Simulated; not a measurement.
Antifluorite Li2O: Voigt–Reuss–Hill shear modulus by level of theory

No measured value is used here.

```tsv
level (code)	value (GPa)	cell (Å³/atom)
LDA	79.7	7.56
PBE	…	8.25
PBEsol	…	8.00
r²SCAN	75.9	7.97
LC-ωPBE	75.9	7.99
PBE0	75.3	7.94
r²SCAN0	80.2	7.79
r²SCANh	…	7.89
Hartree–Fock	82.3	7.89
```

Problem. What belongs in the gaps?

Solution. 
- PBE, value (GPa): 67.8
- PBEsol, value (GPa): 71.2
- r²SCANh, value (GPa): 77.6

Each level is taken at its own relaxed cell. Cutoffs and k meshes differ between the levels. The program's density-functional and Hartree–Fock values are scalar-relativistic unless marked +SOC, with PAW data made under PBE.
